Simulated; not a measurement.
Consider Ti-vacancy pair (Ti on one host Cu site, one Cu site vacant) in fcc Cu, neutral cell. The step: one Cu atom jumps into the vacancy from a nearby Cu site (Ti-vacancy distance between ideal sites 2.57 → 4.45 Å); the atom moves 2.48 Å along (0.49, -0.48, 0.00) of the unit cell; the moving atom starts with neighbours 3 Cu at 2.53, Cu at 2.54, Cu at 2.55, 2 Cu at 2.57, 4 Cu at 2.58 Å and ends with 2 Cu at 2.52, Cu at 2.54, 3 Cu at 2.56, Cu at 2.58, 2 Cu at 2.60, Cu at 2.63; Ti at 2.59 Å. DFT values are from the program (plane-wave PAW, 420 eV unless said) in a cell of 32 host sites, spin-restricted, static, with no finite-size correction. Forms of the defect that were not tried may lie lower. The end lies 0.10 eV below the start (PBE, 2×2×2 mesh), a difference too small for this coarse mesh to settle which end is lower. For the PBE band: the program found a first-order saddle point. The 2×2×2 mesh is not converged for this barrier, so values on it are best compared only with each other.

```
Level                                                                           Forward barrier (eV)  Cost of the band or of the saddle's single point
------------------------------------------------------------------------------  --------------------  ------------------------------------------------
CHGNet universal potential (has no charge state), its own band                                  0.50                                                 -
PBE, a 2×2×2 k-point mesh shifted by half a step, band relaxed                                  0.54                           roughly 30 core-minutes
PBE, a 4×4×4 k-point mesh shifted by half a step, same geometries                               0.65             about 6 core-minutes (a rough figure)
r2SCAN at 500 eV, a 2×2×2 k-point mesh shifted by half a step, same geometries                   ___                   around 2.4 core-minutes (rough)
```

**Question.** What belongs in the gaps?

**Answer.** 
- r2SCAN at 500 eV, a 2×2×2 k-point mesh shifted by half a step, same geometries, Forward barrier (eV): 0.53

The program is a first-principles code.
